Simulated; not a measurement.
Starting geometry of a relaxation of a model of amorphous Al$_{28}$O$_{43}$Sr, as a machine-learned potential (CHGNet) left it. It is a model cell: composition and starting density were chosen by hand, and all elements were melted together.

```
CELL_PARAMETERS angstrom
      9.27441     0.00000     0.00000
      0.00000     9.27441     0.00000
      0.00000     0.00000     9.27441
ATOMIC_POSITIONS crystal
  Al 0.78072 0.07234 0.05118
  Al 0.56138 0.11661 0.80521
  Al 0.24417 0.66854 0.77350
  Al 0.84481 0.58623 0.41147
  Al 0.63750 0.10376 0.48032
  Al 0.06520 0.12236 0.43282
  Al 0.10067 0.79212 0.30374
  Al 0.70276 0.71672 0.09930
  Al 0.53141 0.37949 0.39598
  Al 0.01217 0.82259 0.98004
  Al 0.88468 0.60889 0.79442
  Al 0.48003 0.53715 0.08655
  Al 0.24359 0.35797 0.28170
  Al 0.73526 0.38618 0.94916
  Al 0.06607 0.09887 0.10235
  Al 0.82772 0.86980 0.32514
  Al 0.32313 0.86105 0.55073
  Al 0.24835 0.36494 0.93476
  Al 0.34962 0.61028 0.44055
  Al 0.32138 0.15756 0.55756
  Al 0.64805 0.83536 0.60148
  Al 0.13311 0.43977 0.59507
  Al 0.47947 0.83071 0.88379
  Al 0.82574 0.29496 0.30403
  Al 0.27797 0.03943 0.88889
  Al 0.00436 0.51514 0.10919
  Al 0.56899 0.56805 0.67907
  Al 0.79693 0.34184 0.61248
  O  0.91770 0.46268 0.27283
  O  0.70095 0.44358 0.76668
  O  0.00009 0.96815 0.28943
  O  0.71454 0.93350 0.16549
  O  0.82103 0.73337 0.94866
  O  0.37737 0.15953 0.74618
  O  0.18511 0.93659 0.04419
  O  0.46348 0.01920 0.50343
  O  0.94352 0.48172 0.62392
  O  0.71856 0.43916 0.45560
  O  0.49325 0.74520 0.53234
  O  0.15041 0.25256 0.56569
  O  0.03975 0.70473 0.13833
  O  0.89207 0.21320 0.46833
  O  0.28758 0.78207 0.34243
  O  0.74175 0.94557 0.47800
  O  0.19093 0.48886 0.41290
  O  0.50815 0.73734 0.06260
  O  0.45981 0.47367 0.55258
  O  0.17941 0.43729 0.10905
  O  0.44980 0.64798 0.81054
  O  0.37897 0.25619 0.38904
  O  0.73436 0.69956 0.29024
  O  0.64124 0.22083 0.32478
  O  0.88301 0.20611 0.14417
  O  0.42706 0.39199 0.98191
  O  0.66422 0.19611 0.64464
  O  0.45939 0.01614 0.96343
  O  0.74317 0.67790 0.65114
  O  0.91779 0.45986 0.94297
  O  0.23557 0.68486 0.58675
  O  0.20731 0.46880 0.77623
  O  0.43676 0.50691 0.27543
  O  0.05923 0.71116 0.82768
  O  0.68588 0.19696 0.93776
  O  0.61076 0.92436 0.76591
  O  0.96043 0.73851 0.42353
  O  0.17137 0.19066 0.95207
  O  0.19479 0.00160 0.51663
  O  0.66951 0.51001 0.07883
  O  0.14471 0.19063 0.26353
  O  0.30541 0.87302 0.77749
  O  0.93740 0.00063 0.97529
  Sr 0.42394 0.97861 0.21724
```

Level of theory: PBE, scalar-relativistic without spin-orbit coupling (plane waves to 420 eV, PAW). Sampling: the zone centre alone; Fermi-Dirac width 0.02 eV; no spin polarisation. The cell may change its shape at fixed volume.

Neighbours within Al-Al 2.66 Å, Al-O 2.38 Å, Al-Sr 3.42 Å, O-O 1.58 Å, O-Sr 3.13 Å, Sr-Sr 4.18 Å count as bonded. Two cations that share two anions don't count as bonded, nor two that share one unless they lie closer than Al-Al 2.59 Å, Al-Sr 3.33 Å, Sr-Sr 4.07 Å.

Task: What does the relaxation do?

Result: The energy falls by 5 meV/atom in 13 steps, and the largest force component goes from 0.39 to 0.011 eV/Å. The run converged. Stress components of up to 0.6 GPa stay. Mean coordination at one set of cut-offs (metal atoms count anions alone where O, N, F or Cl are present): Al 4.82 to 4.79, O 3.30 to 3.28, Sr 7.00 to 7.00.

Task: Which 12 atoms move most, and how (Å, apart from the cell's own change and a common shift)?

Result: 
| atom | dx | dy | dz |
|---|---|---|---|
| Al7 | 0.02 | -0.02 | 0.11 |
| O49 | -0.06 | -0.02 | 0.09 |
| O65 | 0.02 | -0.04 | 0.09 |
| O39 | 0.04 | 0.00 | 0.09 |
| Sr72 | -0.09 | 0.03 | 0.03 |
| O31 | 0.02 | -0.04 | 0.09 |
| Al15 | -0.01 | 0.05 | -0.08 |
| Al12 | 0.01 | 0.02 | -0.09 |
| Al22 | -0.07 | -0.06 | -0.01 |
| O57 | -0.02 | -0.01 | 0.09 |
| O30 | -0.08 | -0.04 | -0.02 |
| O32 | 0.08 | -0.05 | 0.00 |
